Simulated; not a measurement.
A working input for the (100) slab of AlP (cut from a parent of space group no. 131; 12 atoms in the cell) (DFT, PBE, plane waves, default PAW files):

Input:
```yaml
crystal:
  lattice:
    - [3.478380, 0.000000, 0.000000]
    - [0.000000, 6.124756, 0.000000]
    - [0.000000, 0.000000, 18.707300]
  atoms:
    - { symbol: Al, position_ang: [1.739190, 0.000000, 6.741494] }
    - { symbol: Al, position_ang: [0.000000, 3.062378, 4.999994] }
    - { symbol: Al, position_ang: [1.739190, 0.000000, 10.224400] }
    - { symbol: Al, position_ang: [0.000000, 3.062378, 8.482994] }
    - { symbol: Al, position_ang: [1.739190, 0.000000, 13.707306] }
    - { symbol: Al, position_ang: [0.000000, 3.062378, 11.965900] }
    - { symbol: P, position_ang: [0.000000, 1.531189, 6.741494] }
    - { symbol: P, position_ang: [0.000000, 4.593567, 6.741494] }
    - { symbol: P, position_ang: [0.000000, 1.531189, 10.224400] }
    - { symbol: P, position_ang: [0.000000, 4.593567, 10.224400] }
    - { symbol: P, position_ang: [0.000000, 1.531189, 13.707306] }
    - { symbol: P, position_ang: [0.000000, 4.593567, 13.707306] }
kpoints:
  mp_grid: { grid: [8, 5, 1] }
hamiltonian:
  xc: pbe
  pseudopotentials: { kind: paw }
scf:
  occupations: { method: gaussian, width: 0.1 }
output:
  forces: true
  eigenvalues: true
  stress: true
```

The run converged in 8 iterations: free energy E − TS (on the zero of these files) -7755.7216 eV; Fermi level (on the code's own zero) 1.66 eV; pressure averaged over the cell with its vacuum 5.49 GPa; largest force (vector length) 1.072 eV/Å. Each of these slips is then made, one at a time:

(1)
```diff
+efield:
+  axis: 1
+  dipole_correction: true
-  stress: true
```

(2)
```diff
+  max_iter: 40
+  convergence: { dr2_threshold: 1.0e-22 eV }
```

What happens in each case?


(1) A dipole correction along a periodic direction. The run converged in 11 iterations without an error; against the sound input the free energy goes up by 966 meV/atom and the largest force goes from 1.072 to 11.66 eV/Å.

(2) A threshold far tighter than needed, beside a limit on iterations. The run converged in 25 iterations, and against the sound input the free energy hardly moves (within 1 meV/atom) and the largest force stays at 1.072 eV/Å. It cost iterations: the sound input took 8.

The starting cell was generated: these elements placed on a structure prototype, without a prior relaxation; it need not be a known phase or ordering of this composition. The slab is cut from that crystal, and its faces are unrelaxed. Its lattice was rescaled in the plane by a random factor within 2.5 % of one. Spin polarisation is off, though cut faces can carry moments; the slab shows no gap. In the base run, forces exceed 1 eV/Å.

Left out of this page: 2 runs of the series outside the window shown, repeating another row's setting, or not comparable; 1 run of the series stopped by limits of time or memory.
